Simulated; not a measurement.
**Where PBE holds and where it fails for cubic perovskite KZnF3**

Programs: an electronic-structure code.

Problem. For which of these properties of cubic perovskite KZnF3 does PBE miss the measurement, in which direction and by how much: lattice constant a, bulk modulus, high-frequency dielectric constant, static dielectric constant, elastic constant C11, elastic constant C44?

Solution. PBE is well off the measurement for the lattice constant a (+1.80 %); bulk modulus (-12.6 %); elastic constant C11 (-14.2 %); elastic constant C44 (-16.3 %).  In between, or not called against an uncorrected reference: high-frequency dielectric constant (+9.7 %), static dielectric constant (+23 %).

| property | PBE | LDA | PBEsol | HSE06 | reference | PBE less reference |
|---|---|---|---|---|---|---|
| lattice parameter a (Å) | 4.128 | 3.973 | 4.052 | 4.079 | 4.055* | +1.80 % |
| bulk modulus (GPa) | 69.9 | 95.6 | 79.8 | 77.3 | 80* | -12.6 % |
| cohesive energy (eV/atom) | 3.63 | 4.37 | 3.88 | 3.58 | – | – |
| band gap (eV), at the measured cell | 3.86 (indirect) | 3.62 | 3.71 | 6.34 | – | – |
| high-frequency dielectric constant | 2.38 | 2.46 | 2.43 | – | 2.17* | +9.7 % |
| static dielectric constant | 10.6 | 9.34 | 9.92 | – | 8.6* | +23 % |
| elastic constant C11 (GPa) | 115 | 164 | 135 | 130 | 134 ± 1* | -14.2 % |
| elastic constant C44 (GPa) | 31.9 | 35.1 | 33.3 | 35.8 | 38.1* | -16.3 % |
| polycrystal shear modulus (GPa) | 32.8 | 40.9 | 36.5 | 37.3 | – | – |
| direct gap at Γ (eV), at the measured cell | 5.66 | 5.39 | 5.51 | 8.02 | – | – |

Where no measured value is used, PBE differs from HSE06 by +0.05 eV/atom in the cohesive energy; from HSE06 by -2.48 eV in the band gap; from HSE06 by -12.1 % in the Voigt–Reuss–Hill shear modulus; from HSE06 by -2.36 eV in the direct gap at Γ.

A star marks values at room or unstated temperature without corrections; heat and zero-point motion as a rule enlarge cells and lower moduli and gaps.

Called well off beyond 25 % for the high-frequency dielectric constant, 25 % for the static dielectric constant (bounds picked here from the quality of each reference); against an uncorrected reference the lattice constant a is called beyond 0.5 % where a correction would as a rule widen the miss, else beyond 3 %; against an uncorrected reference the bulk modulus is called beyond 10 % where a correction would as a rule widen the miss, else beyond 20 %; against an uncorrected reference the elastic constant C11 is called beyond 10 % where a correction would as a rule widen the miss, else beyond 20 %; against an uncorrected reference the elastic constant C44 is called beyond 10 % where a correction would as a rule widen the miss, else beyond 20 %.

Free atoms are spin-polarised, in the lowest state found; at levels without +SOC their spin–orbit coupling is left out.

Differences are worked out from the printed values.

The references are measured values: lattice constant a room temperature, bulk modulus temperature unstated, high-frequency dielectric constant room temperature, static dielectric constant room temperature, elastic constant C11 temperature unstated, elastic constant C44 temperature unstated.

Unless a row names a cell, each level is at its own relaxed cell.

Density-functional gaps are differences of (generalised) Kohn–Sham levels.

The program's density-functional and Hartree–Fock values are scalar-relativistic unless marked +SOC, with PAW data made under PBE.

References as tabulated in Dubrovin et al. (2021), arXiv:2110.13026; Vaitheeswaran et al. (2016), arXiv:1609.00541.
